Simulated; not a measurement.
Take MoGe2 (space group I4/mmm, No. 139; a = 3.3186 Å, c = 8.1923 Å; a cell from a computed database, its experimental status unchecked) as the base.

Structures relaxed with r2SCAN (PAW; 500 eV plane waves; no spin-orbit coupling), earlier PAW set.

Base:

Simulated powder pattern, Cu Kα, λ = 1.54184 Å (kinematic, ideal powder, no thermal factors, no anomalous dispersion; the 14 strongest lines at most, above 2 %, up to 2θ = 90°):

| 2θ (°) | I/Imax (%) | hkl |
|---|---|---|
| 21.70 | 2.5 | (002) |
| 38.36 | 69 | (110) |
| 42.89 | 100 | (103) |
| 55.37 | 23 | (200) |
| 68.75 | 5.8 | (006) |
| 72.48 | 41 | (213) |
| 81.57 | 15 | (116) |
| 82.15 | 7.3 | (220) |

After one change:

Simulated powder pattern, Cu Kα, λ = 1.54184 Å (kinematic, ideal powder, no thermal factors, no anomalous dispersion; the 14 strongest lines at most, above 2 %, up to 2θ = 90°):

```csv
2θ (°),I/Imax (%)
21.85,2.4
38.67,69
43.22,100
55.83,23
69.32,5.9
73.13,41
82.30,15
82.92,7.3
```

Question: Which change produced these results?
A) pressure 18 GPa
B) pressure 45 GPa
C) pressure 60 GPa
D) pressure 4.2 GPa

Answer: D, pressure 4.2 GPa. Its volume per atom is 14.70 Å³ against 15.04 Å³, and its space group is I4/mmm (No. 139).

Load acts through the strain it causes; cell and atoms are relaxed under it. No phonon test of stability was made. Competing high-pressure phases were not computed. All final runs are without spin polarisation.
